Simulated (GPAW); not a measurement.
Worked example: self-consistent single point of HgI2 (Cmc2_1, 6 atoms in the cell) in GPAW

Computed with PBEsol, GPAW PAW datasets PBEsol (made by gpaw-setup) (plane waves; GPAW).

Input:

```python
from ase import Atoms
from ase.units import GPa
from gpaw import GPAW, PW

atoms = Atoms(['Hg', 'Hg', 'I', 'I', 'I', 'I'],
              cell=[[2.466567, -3.702109, 0.000000],
                    [2.466567, 3.702109, 0.000000],
                    [0.000000, 0.000000, 13.904282]],
              scaled_positions=[[0.656510, 0.343490, 0.001250],
                                [0.343490, 0.656510, 0.501250],
                                [0.602650, 0.397350, 0.631100],
                                [0.397350, 0.602650, 0.131100],
                                [0.084970, 0.915030, 0.370940],
                                [0.915030, 0.084970, 0.870940]],
              pbc=True)

calc = GPAW(mode=PW(550),
            xc='PBEsol',
            kpts={'size': (4, 4, 1), 'gamma': True},
            occupations={'name': 'fixed-uniform'},
            nbands=-4,
            convergence={'forces': 0.001, 'bands': -2},
            symmetry={'symmorphic': False, 'tolerance': 0.0005},
            maxiter=150)

atoms.calc = calc

energy = atoms.get_potential_energy()
print('Energy (eV):', round(energy, 6))
forces = atoms.get_forces()
print('Forces (eV/Ang):')
print(forces.round(5))
stress = atoms.get_stress()
print('Stress (GPa, Voigt):', (stress / GPa).round(4))
```

Log, with long lists cut:

```
Input parameters:
  convergence: {bands: -2,
                forces: 0.001}
  kpts: {gamma: True,
         size: (4, 4, 1)}
  maxiter: 150
  mode: {ecut: 550.0,
         name: pw}
  nbands: -4
  occupations: {name: fixed-uniform}
  symmetry: {symmorphic: False,
             tolerance: 0.0005}
  xc: PBEsol

species:
  Hg:
    name: Mercury
    Z: 80.0
    valence: 18
    core: 62
    charge: 0.0
    file: Hg.PBEsol.gz

    # Using partial waves for Hg as LCAO basis

  I:
    name: Iodine
    Z: 53.0
    valence: 7
    core: 46
    charge: 0.0
    file: I.PBEsol.gz

    # Using partial waves for I as LCAO basis

Reference energy: -1839860.578249  # eV

Spin-paired calculation

Convergence criteria:
 Maximum [total energy] change in last 3 cyles: 0.0005 eV / valence electron
 Maximum integral of absolute [dens]ity change: 0.0001 electrons / valence electron
 Maximum integral of absolute [eigenst]ate change: 4e-08 eV^2 / valence electron
 Maximum change in the atomic [forces] across last 2 cycles: 0.001 eV/Ang OR
Maximum error relative to the maximum force is below inf
 Maximum number of scf [iter]ations: 150

Symmetries present (total): 4
Symmetries with fractional translations: 2
16 k-points: 4 x 4 x 1 Monkhorst-Pack grid + [1/8,1/8,0.000000]
7 k-points in the irreducible part of the Brillouin zone
       k-points in crystal coordinates                weights
   0:     0.00000000    0.00000000    0.00000000          1/16
   1:     0.25000000   -0.25000000    0.00000000          2/16
   2:     0.25000000    0.00000000    0.00000000          4/16
   3:     0.25000000    0.25000000    0.00000000          2/16
   4:     0.50000000    0.00000000    0.00000000          2/16
   5:     0.50000000    0.25000000    0.00000000          4/16
   6:     0.50000000    0.50000000    0.00000000          1/16

Wave functions: Plane wave expansion
  Cutoff energy: 550.000 eV
  Number of coefficients (min, max): 7400, 7463
  Pulay-stress correction: 0.000000 eV/Ang^3 (de/decut=0.000000)

Occupation numbers: # Uniform distribution of occupation numbers

Eigensolver

Densities:
  Coarse grid: 25*25*80 grid
  Fine grid: 50*50*160 grid
  Total Charge: 0.000000

Density mixing:
  Method: separate
  Backend: pulay
  Linear mixing parameter: 0.05
  old densities: 5
  Damping of long wavelength oscillations: 50

Hamiltonian:
  XC and Coulomb potentials evaluated on a 50*50*160 grid
  External potential:
    NoExternalPotential

XC parameters: PBEsol with 2 nearest neighbor stencil

Number of atoms: 6
Number of atomic orbitals: 40
Number of bands in calculation: 36
Number of valence electrons: 64
Bands to converge: 34

Density initialized from atomic densities
  36 bands from LCAO basis set

Atomic positions and initial magnetic moments

Positions:
   0 Hg     2.466567   -1.158834    0.017380    ( 0.0000,  0.0000,  0.0000)
   1 Hg     2.466567    1.158834    6.969521    ( 0.0000,  0.0000,  0.0000)
   2 I      2.466567   -0.760043    8.774992    ( 0.0000,  0.0000,  0.0000)
   3 I      2.466567    0.760043    1.822851    ( 0.0000,  0.0000,  0.0000)
   4 I      2.466567    3.072973    5.157654    ( 0.0000,  0.0000,  0.0000)
   5 I      2.466567   -3.072973   12.109795    ( 0.0000,  0.0000,  0.0000)

Unit cell:
           periodic     x           y           z      points  spacing
  1. axis:    yes    2.466567   -3.702109    0.000000    25     0.1642
  2. axis:    yes    2.466567    3.702109    0.000000    25     0.1642
  3. axis:    yes    0.000000    0.000000   13.904282    80     0.1738

  Lengths:   4.448546   4.448546  13.904282
  Angles:   90.000000  90.000000 112.652136

Effective grid spacing dv^(1/3) = 0.1719

     iter     time        total  log10-change:
                         energy   eigst   dens  force
iter:   1 --:--:--   -11.783154   -0.23
iter:   2 --:--:--   -11.602115   -1.08  -1.32
iter:   3 --:--:--   -11.123068   -0.94  -1.35
iter:   4 --:--:--   -11.358762   -1.39  -1.62
iter:   5 --:--:--   -11.090307   -1.82  -1.71
iter:   6 --:--:--   -11.131704   -2.43  -2.20
iter:   7 --:--:--   -11.104719   -2.82  -2.18
iter:   8 --:--:--   -11.087967   -2.52  -2.31
iter:   9 --:--:--   -11.086235c  -3.59  -2.72
iter:  10 --:--:--   -11.085696c  -3.84  -2.73
iter:  11 --:--:--   -11.083780c  -4.03  -2.78
iter:  12 --:--:--   -11.083691c  -4.03  -2.94
iter:  13 --:--:--   -11.083910c  -4.80  -3.19
iter:  14 --:--:--   -11.083895c  -5.24  -3.21
iter:  15 --:--:--   -11.083804c  -5.04  -3.20
iter:  16 --:--:--   -11.083593c  -5.29  -3.20
iter:  17 --:--:--   -11.083573c  -5.44  -3.63
iter:  18 --:--:--   -11.083564c  -5.56  -3.74
iter:  19 --:--:--   -11.083577c  -5.58  -3.94
iter:  20 --:--:--   -11.083575c  -6.42  -4.15c
iter:  21 --:--:--   -11.083569c  -6.53  -4.18c
iter:  22 --:--:--   -11.083563c  -6.47  -4.35c
iter:  23 --:--:--   -11.083565c  -7.18  -4.50c
iter:  24 --:--:--   -11.083565c  -7.99c -4.55c
iter:  25 --:--:--   -11.083565c  -8.57c -4.64c -3.89c

Converged after 25 iterations.

Dipole moment: (-0.000000, 0.000000, -1.403154) |e|*Ang

Energy contributions relative to reference atoms: (reference = -1839860.578249)

Kinetic:        +55.088973
Potential:      -46.374872
External:        +0.000000
XC:             -15.333204
Entropy (-ST):   +0.000000
Local:           -4.464462
SIC:             +0.000000
--------------------------
Free energy:    -11.083565
Extrapolated:   -11.083565

Showing only first 2 kpts
 Kpt  Band  Eigenvalues  Occupancy
  0    30      1.34092    2.00000
  0    31      1.35405    2.00000
  0    32      3.63806    0.00000
  0    33      4.66320    0.00000

  1    30      1.21560    2.00000
  1    31      1.34198    2.00000
  1    32      4.15914    0.00000
  1    33      4.34665    0.00000

Fermi level: 2.47481

Gap: 2.242 eV
Transition (v -> c):
  (s=0, k=0, n=31, [0.00, 0.00, 0.00]) -> (s=0, k=6, n=32, [0.50, 0.50, 0.00])
Direct/indirect transitions are different
Direct gap: 2.284 eV
Transition at: (s=0, k=0, n=31, [0.00, 0.00, 0.00])
Energy (eV): -11.083565

Forces in eV/Ang:
  0 Hg    0.00000    0.00148    0.00037
  1 Hg    0.00000   -0.00148    0.00037
  2 I     0.00000   -0.12128    0.04648
  3 I     0.00000    0.12128    0.04648
  4 I     0.00000    0.11404   -0.04651
  5 I     0.00000   -0.11404   -0.04651

Stress tensor:
     0.002572     0.000000     0.000000
     0.000000    -0.000717     0.000000
     0.000000     0.000000     0.000087
Stress (GPa, Voigt): [ 0.4121 -0.1148  0.0139  0.      0.      0.    ]
```

The run converged in 25 iterations. GPAW prints stress with tension positive.

The starting cell comes from a database of computed structures (which also holds hypothetical and non-ambient phases and stackings), without a prior relaxation at this level. Its lattice was rescaled by a random factor within 2.5 % of one. Spin-orbit coupling is off.

Cost on one core of a shared machine: roughly 50 s.
